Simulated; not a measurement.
# CoAs, response to strain

Start from CoAs (space group Pnma, No. 62; a = 5.238 Å, b = 3.428 Å, c = 5.725 Å; non-magnetic; a cell from a computed database, its experimental status unchecked). Axes: x, y, z lie along a, b, c of the conventional cell.

Strains are applied to the cell and any free atomic positions relax.

All numbers come from an electronic-structure code, PBEsol, PAW, cutoff 420 eV, scalar-relativistic without spin-orbit coupling.

Candidates:
(a) tensor shear ε_xy = −1.69 %
(b) isotropic strain −0.37 %
(c) uniaxial strain ε_zz = +2.17 %
(d) strain tensor (xx, yy, zz, yz, xz, xy) = (−1.13, −0.99, −0.99, +1.09, −1.21, −0.42) %

Notes on the quantities. energy relative to the base: free energy F.

Order them by energy relative to the base, lowest first.

(b) isotropic strain −0.37 % (+0.9 meV/atom), (c) uniaxial strain ε_zz = +2.17 % (+4.5 meV/atom), (a) tensor shear ε_xy = −1.69 % (+5.4 meV/atom), (d) strain tensor (xx, yy, zz, yz, xz, xy) = (−1.13, −0.99, −0.99, +1.09, −1.21, −0.42) % (+13 meV/atom)

Without a gap, meshes like the base's 9×14×8 leave anisotropic stresses uncertain by several tenths of a GPa, and small strain energies with them. No phonon test of stability was made. Seeded moments were not kept for the base. The final runs are not spin-polarised.
